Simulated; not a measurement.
Short convergence ladders for MoS2 (R3m, 3 atoms in the cell)

```yaml
crystal:
  lattice:
    - [1.60011, 0.92382, 6.51451]
    - [-1.60011, 0.92382, 6.51451]
    - [0.00000, -1.84765, 6.51451]
  atoms:
    - { symbol: Mo, position: [0.99978, 0.99978, 0.99978] }
    - { symbol: S, position: [0.41294, 0.41294, 0.41294] }
    - { symbol: S, position: [0.25330, 0.25330, 0.25330] }
```

Base method: PBE (plane waves, PAW).

Base settings: basis.ecutwfc = 420 eV; kpoints.mp_grid.grid = 9 9 9; hamiltonian.xc = pbe; hamiltonian.pseudopotentials = {kind: paw} (the program's default PAW files); scf.occupations.method = fermi_dirac; scf.occupations.width = 0.01 eV.

**Zone-centre phonons against the cutoff**

In this ladder: scf.occupations.method = fixed; scf.occupations.width = default; phonons.method = dfpt; phonons.dielectric = true; phonons.rigid_motions = translations.

The mesh stays at the base's, so the ladder's end is converged at best in this setting alone.

Frequencies are those of the unrelaxed cell, without the LO-TO term of polar crystals.

Only quantities that move along the ladder and can be compared are tabulated.

ε∞ and Born charges come from denser meshes that the program picks itself.

```csv
basis.ecutwfc,highest zone-centre frequency (cm⁻¹),lowest optical frequency (cm⁻¹),largest Born charge (mean of the diagonal) (e),mean ε∞
210 eV,433.3,261.7,0.777,11.356
295 eV,454.4,275.8,0.784,11.424
420 eV,452.8,274.8,0.785,11.431
505 eV,452.8,274.8,0.785,11.431
```

Coarsest basis.ecutwfc that holds the highest zone-centre frequency within 10 cm⁻¹ of the last step, with all finer ones: 295 eV; the step before is off by 20 cm⁻¹.

Coarsest basis.ecutwfc that holds the largest Born charge (mean of the diagonal) within 0.005 e of the last step, with all finer ones: 295 eV; the step before is off by 0.008 e.

Coarsest basis.ecutwfc that holds the lowest optical frequency within 10 cm⁻¹ of the last step, with all finer ones: 295 eV; the step before is off by 13 cm⁻¹.

**The force threshold of a relaxation**

On MoS₂ (R3m, 3 atoms in the cell): one atom moved by 0.15 angstrom.

In this ladder: relax = atoms.

The mesh stays at the base's, so the ladder's end is converged at best in this setting alone.

Only quantities that move along the ladder and can be compared are tabulated.

| relax.f_tol | largest force left (eV/Å) | relaxation steps |
|---|---|---|
| 0.2 eV/Å | 0.0210 | 4 |
| 0.05 eV/Å | 0.0227 | 5 |
| 0.02 eV/Å | 0.0002 | 5 |
| 0.001 eV/Å | 0.0001 | 7 |

Coarsest relax.f_tol that holds the largest force left within 0.005 eV/Å of the last step, with all finer ones: 0.02 eV/Å; the step before is off by 0.023 eV/Å.

On the base run: the starting cell comes from a database of computed structures (which also holds hypothetical and non-ambient phases and stackings), without a prior relaxation at this level. Its lattice was rescaled by up to half a per cent.

Keys are those of the program.
